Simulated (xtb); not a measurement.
xtb 6.7.1, GFN2-xTB: Ni(fmdH)(nacnac)(tmeda), charge 0, multiplicity 3, 53 atoms. The geometry is a generated start, not checked to be a minimum at this level.

```json
{
 "run_flags": "--grad",
 "method": "GFN2-xTB",
 "--acc": "1 (default)",
 "--etemp (K)": "300 (default)",
 "basis_functions": "122",
 "valence_electrons": "128"
}
```

Charge 0 and multiplicity 3 are set for this test and not shown to be the ground state. GFN-xTB has no spin term: --uhf 2 sets the occupations alone.

One run each on 1 thread. Values of broydamp tried: 0.02, 0.05, 0.1, 0.2, 0.4 (default), 0.6, 0.8, 1.

Q: Predict the course of the SCC iterations along this series.

A: Fewest SCC iterations: 0.4 (default) with 16. The count rises to 30 at 0.02. All converge to one solution.

```tsv
broydamp	SCC iterations	end
0.02	30	same solution
0.05	27	same solution
0.1	24	same solution
0.2	18	same solution
0.4 (default)	16	same solution
0.6	18	same solution
0.8	20	same solution
1	20	same solution
```
